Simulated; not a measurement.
Base system: Ga₂Se₃ (space group Cc, No. 9; a = 6.6495 Å, b = 11.6492 Å, c = 6.6374 Å, α = γ = 90.00°, β = 108.84°).

The values are results of PBEsol (plane waves to 420 eV, PAW, without spin-orbit coupling), not measurements.

One change was made to it. Results:

```
quantity                              base            after
-----------------------------  -----------  ---------------
density                         5.14 g/cm³       5.17 g/cm³
gap character                  direct at Γ  indirect, Γ → Y
width of the top valence band      0.88 eV          1.42 eV
band gap                           1.08 eV          1.09 eV
```

Q: Which change produced these results?
A) Ga → B
B) Se → S
C) Se → O

A: A, Ga → B. For comparison, the band gap in the other runs: Se → S gives 1.90 eV; Se → O gives 2.05 eV.

No phonon test of stability was made. As relaxed here, B2Se3 and Ga2O3 are hypothetical phases, not in the database extracts checked.

The program is a first-principles code.
